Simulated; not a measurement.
The reference is HfN in the rock salt structure (space group Fm-3m, No. 225; relaxed with 0.1 eV smearing).

```xyz
2
Lattice="0.0000 2.2741 2.2741 2.2741 0.0000 2.2741 2.2741 2.2741 0.0000" Properties=species:S:1:pos:R:3 pbc="T T T"
N      0.0000     0.0000     0.0000
Hf     2.2741     2.2741     2.2741
```

Cartesian axes are those of the cell as printed.

Calculations: PBE (PAW, no SOC), earlier PAW set.

Strains are applied to the cell and any free atomic positions relax; under stress the whole cell relaxes.

One change was made to it. Results:

```tsv
quantity	base	after
volume per atom	11.76 Å³	11.77 Å³
energy relative to the base (free energy F)	0 meV/atom	0.0 meV/atom
```

Task: Name the change that was made.
A) tensor shear ε_yz = +3.74 %
B) uniaxial strain ε_xx = −2.66 %
C) strain tensor (xx, yy, zz, yz, xz, xy) = (+1.17, +1.02, −1.43, +0.21, +1.18, +0.64) %
D) uniaxial stress, 0.5 GPa tension along z

Result: D, uniaxial stress, 0.5 GPa tension along z. For comparison, the energy relative to the base in the other runs: strain tensor (xx, yy, zz, yz, xz, xy) = (+1.17, +1.02, −1.43, +0.21, +1.18, +0.64) % gives +11 meV/atom; uniaxial strain ε_xx = −2.66 % gives +17 meV/atom; tensor shear ε_yz = +3.74 % gives +25 meV/atom.

Beyond what the load breaks, stability against distortions was not tested. All final runs are without spin polarisation. An odd electron count without spin: HfN.
